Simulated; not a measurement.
For corundum In2O3 (high-pressure phase), PBE (PAW) gives:

| Item | Value |
|---|---|
| equilibrium lattice constant a | 5.576 Å |
| lattice parameter c | 14.753 Å |

Task: What does r²SCAN+rVV10 (PAW) give for the same quantities?

Result: 
- lattice constant a: 5.498 Å (falls by 1.4 %)
- lattice parameter c: 14.489 Å (drops by 1.8 %)

Changes are worked out from the printed values.

Unless a cell is named, each level is at its own relaxed cell (PBE 13.24, r²SCAN+rVV10 12.64 Å³/atom).

The program's density-functional and Hartree–Fock values are scalar-relativistic unless marked +SOC, with PAW data made under PBE.
